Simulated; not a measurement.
# ZnCu2SnSe4, pressure series

The reference is ZnCu$_{2}$SnSe$_{4}$ (space group I-42m, No. 121).

```
CELL_PARAMETERS angstrom
     -2.84479     2.84479     5.70797
      2.84479    -2.84479     5.70797
      2.84479     2.84479    -5.70797
ATOMIC_POSITIONS crystal
  Zn 0.00000 0.00000 0.00000
  Cu 0.75000 0.25000 0.50000
  Cu 0.25000 0.75000 0.50000
  Sn 0.50000 0.50000 0.00000
  Se 0.62456 0.62456 0.51761
  Se 0.37544 0.89305 0.00000
  Se 0.10695 0.10695 0.48239
  Se 0.89305 0.37544 0.00000
```

Cell and atoms are relaxed at each pressure.

Method: DFT with r2SCAN, PAW potentials and a 500 eV plane-wave cutoff, no spin-orbit coupling, earlier PAW set.

Two rows of this table had their results exchanged by mistake.

| pressure | volume per atom (Å³) | shortest distance (Å) | band gap |
|---|---|---|---|
| pressure −1 GPa | 23.47 | 2.422 | zero |
| pressure 3 GPa | 22.15 | 2.372 | zero |
| pressure 7 GPa | 17.90 | 2.204 | 0.62 eV |
| pressure 15 GPa | 19.69 | 2.277 | 0.35 eV |
| pressure 30 GPa | 21.15 | 2.334 | 0.15 eV |
| pressure 50 GPa | 16.37 | 2.138 | 0.86 eV |
| pressure 75 GPa | 15.00 | 2.085 | 0.43 eV |
| pressure 100 GPa | 13.93 | 2.053 | zero |

Which two?

The rows for pressure 7 GPa and pressure 30 GPa: the volume has to fall steadily with pressure, so 21.15 Å³ belongs to pressure 7 GPa and 17.90 Å³ to pressure 30 GPa.

The mesh was chosen for an insulator and is coarse for the gapless case. From pressure 75 GPa on, c/a lies over 15 % above the base's, so the cell there is far from its starting form. Load acts through the strain it causes; cell and atoms are relaxed under it. Whether these cells are dynamically stable was not tested. Competing high-pressure phases were not computed. The final runs are not spin-polarised. Gaps under 0.05 eV, about the width of the smearing, are given as zero. The zero or small gap of ZnCu2SnSe4 can change with the level of theory.
